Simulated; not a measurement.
Subject: the formation energy of KScSi16 (P-43m) from the elements. Reaction: Sc (hcp) + K (bcc) + 16 Si (diamond) → KScSi16 (P-43m). The sign is products less reactants. The value is per atom of the solid.

KScSi16 (P-43m), 18 atoms in the cell; this is a structure built by hand that this text hasn't matched to a measured one, k-point mesh 4×4×4 on the run's own vectors.
```xyz
18
Lattice="8.3601 0.0000 0.0000 0.0000 8.3601 0.0000 0.0000 0.0000 8.3601" Properties=species:S:1:pos:R:3 pbc="T T T"
Sc     0.0000     0.0000     0.0000
Si     5.7802     7.5162     0.8439
Si     5.7802     0.8439     7.5162
Si     7.5162     5.7802     0.8439
Si     7.5162     7.5162     2.5799
Si     7.5162     0.8439     5.7802
Si     7.5162     2.5799     7.5162
Si     0.8439     5.7802     7.5162
Si     0.8439     7.5162     5.7802
Si     0.8439     0.8439     2.5799
Si     0.8439     2.5799     0.8439
Si     2.5799     7.5162     7.5162
Si     2.5799     0.8439     0.8439
Si     6.8278     6.8278     6.8278
Si     6.8278     1.5322     1.5322
Si     1.5322     6.8278     1.5322
Si     1.5322     1.5322     6.8278
K      4.1800     4.1800     4.1800
```

Sc (hcp, P6₃/mmc), 2 atoms in the cell, k-point mesh 24×24×12 on the run's own vectors. Conventional cell: a = 3.2667 Å, b = 3.2667 Å, c = 5.0939 Å, α = 90.00°, β = 90.00°, γ = 120.00°.

K (bcc, Im-3m), 1 atom in the cell, k-point mesh 16×16×16 on the run's own vectors. Conventional cell: a = b = c = 5.174 Å, α = β = γ = 90.00°.

Si (diamond, Fd-3m), 2 atoms in the cell, k-point mesh 10×10×10 on the run's own vectors. Conventional cell: a = 5.421 Å, b = 5.421 Å, c = 5.421 Å, α = 90.00°, β = 90.00°, γ = 90.00°.

Computed with an electronic-structure code (plane waves, PAW), the program's default PAW set, cutoff 420 eV, 500 eV for r2SCAN. The structures are at rest with PBE+D3(BJ); other levels are single points on them. HSE06 runs on coarser k-point meshes, mended by the PBE difference between the two meshes. Some cells are metallic or hold partly filled levels, where a hybrid on a coarse mesh is less sure. Neutral cells; Fermi-Dirac smearing of at most 0.10 eV in the solids, energies taken to zero width. The lattices are those relaxed with PBE+D3(BJ), so at other levels the solids can be strained, which adds to the spread. Larger cells are relaxed on a coarser mesh till forces fall under 0.03 eV/Å, which some starts already meet. A dispersion term (D3(BJ), or D4 for r2SCAN) was computed beside these levels and is taken off wherever the name lacks it. Nuclei at rest; no vibrational terms. The structures are the rest points that the relaxations reached, not proven lowest.

Question: Estimate the value that r2SCAN returns for this input.

Answer: 0.55 eV/atom, for Sc (hcp) + K (bcc) + 16 Si (diamond) → KScSi16 (P-43m).

Question: How does the value move with the functional?

Answer: 
```tsv
Level	value (eV/atom)	less r2SCAN
PBE	0.45	-0.10
HSE06	0.55	0.00
```

The levels shown span 0.10 eV/atom, from PBE (0.45) to r2SCAN (0.55).

The program is an electronic-structure code.
